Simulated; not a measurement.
Start from HgSe in the zinc blende structure (space group F-43m, No. 216; a = 6.133 Å).

Calculations: PBEsol/PAW, no SOC.

Before the change:

- Band gap = zero
- Gap character = absent

The change: every Hg is replaced by Pb, then cell and atoms are relaxed.

Task: What does the calculation give for the band gap, electron mass and gap character after the change?

Result: The band gap goes from zero to 0.47 eV; the electron mass comes out as 1.9 mₑ along k, 0.35 mₑ across (at X); the gap character becomes indirect, W → X (base: absent).

Spin-orbit coupling, missing from the scalar runs, can matter with Hg and Pb. Effective masses come from finite differences of ±0.01 Å⁻¹. Along k means along the line from Γ to the band edge. Whether these cells are dynamically stable was not tested. As relaxed here, PbSe is a hypothetical phase, not in the database extracts checked. The final runs are not spin-polarised. The zero gap of HgSe agrees with its usual description as a semimetal with inverted bands: the filled and empty bands touch at Γ by symmetry.
